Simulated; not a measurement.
**PbTiO3, element substitutions**

Start from PbTiO3 (space group P4mm, No. 99; a = 3.8604 Å, c = 4.2601 Å).

Each row replaces one element on all its sites; cell and atoms are relaxed.

All numbers come from PBEsol, spin-orbit coupling left out.

**Question.** Only one of these keeps a band gap. Which?
A) Pb → C
B) Pb → Tl
C) Pb → Hg

**Answer.** A, Pb → C. Computed: Pb → Tl: zero; Pb → Hg: zero; Pb → C: 0.78 eV

Spin-orbit coupling, missing from the scalar runs, can matter with Pb. Whether these cells are dynamically stable was not tested. As relaxed here, TiTlO3, TiHgO3 and TiCO3 are hypothetical phases, not in the database extracts checked. No Hubbard U is applied, and correlation can decide whether such a compound is a metal. All final runs are without spin polarisation. An odd electron count without spin: TiTlO3. The zero or small gap of TiHgO3 can change with the level of theory.
